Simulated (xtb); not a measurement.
xtb 6.7.1, GFN1-xTB: Ta(NH)(NMe2)(Me)2 (C[N](C)[Ta]([CH3])([CH3])=[NH]), 20 atoms. The geometry is a generated start, not checked to be a minimum at this level.

```yaml
method: GFN1-xTB
"--acc": 1 (default)
"--etemp (K)": 300 (default)
detailed input (--input): "none: ANC optimiser, Lindh (1995) Hessian, microcycle=20, maxdispl=1.0, hlow=0.01 (default)"
basis_functions: 60
valence_electrons: 44
```

```xyz
20

Ta    -0.7649     0.0088    -0.4785
N     -1.5464    -0.9302    -1.7879
H     -1.9666    -1.4823    -2.5250
N      1.0147    -0.6275     0.1202
C      1.7373     0.2042     1.0496
C      1.8160    -1.7383    -0.3277
H      2.0710    -0.3757     1.9221
H      2.6337     0.6432     0.5845
H      1.1059     1.0203     1.4096
H      2.7147    -1.3928    -0.8600
H      2.1473    -2.3598     0.5156
H      1.2163    -2.3497    -1.0039
C     -0.7210     2.1858    -1.1465
H     -1.1664     2.8119    -0.3664
H     -1.2478     2.4023    -2.0757
H      0.3124     2.5164    -1.2785
C     -2.1656    -0.1277     1.3204
H     -2.5062    -1.1394     1.5366
H     -3.0541     0.4950     1.1899
H     -1.6304     0.2356     2.2018
```

Charge 0 and multiplicity 1 are set for this test and not shown to be the ground state.

The structure is relaxed from this start with --opt LEVEL for the levels crude, sloppy, loose, lax, normal, tight, vtight, extreme, once each. Up to the end of the extreme run atoms move by at most 0.63 Å along an axis.

### Question
Choose the cheapest level whose final energy lies within 1 meV of that of extreme.

### Answer
tight: 50 cycles against 66, ending 0.085 meV above.

| level | cycles | energy above the extreme run (meV) | gradient norm (eV/Å) |
|---|---|---|---|
| crude | 5 | 49 | 0.51 |
| sloppy | 12 | 12 | 0.23 |
| loose | 14 | 8.5 | 0.11 |
| lax | 22 | 3.0 | 0.025 |
| normal | 22 | 3.0 | 0.025 |
| tight | 50 | 0.085 | 0.0056 |
| vtight | 56 | 0.041 | 0.0025 |
| extreme | 66 | — | 0.0017 |
